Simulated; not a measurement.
# Smallest direct gap on the k points sampled of antifluorite K2O at several levels of theory

No measured value is used here.

Problem. Put these levels in order of the smallest direct gap on the k points sampled that they give for antifluorite K2O, smallest first: B3LYP (VWN-RPA form), Hartree–Fock, PBE, PBE0, r²SCAN.

Solution. PBE (2.24 eV), r²SCAN (2.59 eV), B3LYP (VWN-RPA form) (3.86 eV), PBE0 (4.19 eV), Hartree–Fock (10.49 eV)

Computed values are for a static lattice.  Values are at the measured cell. Cutoffs and k meshes differ between the levels. The program's density-functional and Hartree–Fock values are scalar-relativistic unless marked +SOC, with PAW data made under PBE.
